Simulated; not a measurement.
**Al2Cu, element substitutions**

Base system: Al2Cu (space group I4/mcm, No. 140; a = 6.059 Å, c = 4.874 Å).

Each row replaces one element on all its sites; cell and atoms are relaxed.

The values are results of plane-wave PAW DFT at the PBE level (unnamed code 420 eV), no spin-orbit coupling, earlier PAW set, not measurements.

Candidates:
(a) Cu → Cd
(b) Cu → As
(c) Al → Re

Base values:

| Item | Result |
|---|---|
| Shortest interatomic distance | 2.437 Å |

Q: Order them by shortest interatomic distance, lowest first.

A: (c) Al → Re (2.334 Å), (a) Cu → Cd (2.634 Å), (b) Cu → As (2.729 Å)

Stability against distortions was not tested. As relaxed here, Al2Cd, Al2As and Re2Cu are hypothetical phases, not in the database extracts checked. The final runs are not spin-polarised. Al2As changed shape or symmetry markedly on relaxing and may have left the parent's structure type.
